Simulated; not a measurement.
# SnO: element substitutions

Take SnO in the litharge type structure (space group P4/nmm, No. 129; a = 3.770 Å, c = 4.560 Å; layered, stacked along the Cartesian z axis) as the base.

Each row replaces one element on all its sites; cell and atoms are relaxed.

All numbers come from PBEsol-D3(BJ) (plane waves to 420 eV, PAW, scalar-relativistic without spin-orbit coupling).

| case | lattice parameter a | c/a ratio |
|---|---|---|
| base | 3.770 Å | 1.209 |
| Sn → Te | 3.769 Å | 1.139 |
| Sn → Pb | [?] | [?] |
| Sn → Cd | 4.090 Å | 0.737 |

Problem. Some entries are withheld; estimate them.

Solution. 
- Sn → Pb, lattice parameter a: 3.970 Å
- Sn → Pb, c/a ratio: 1.186

No phonon test of stability was made. As relaxed here, TeO and CdO are hypothetical phases, not in the database extracts checked. All final runs are without spin polarisation. CdO changed shape or symmetry markedly on relaxing and may have left the parent's structure type.

The program is a code for electronic structure.
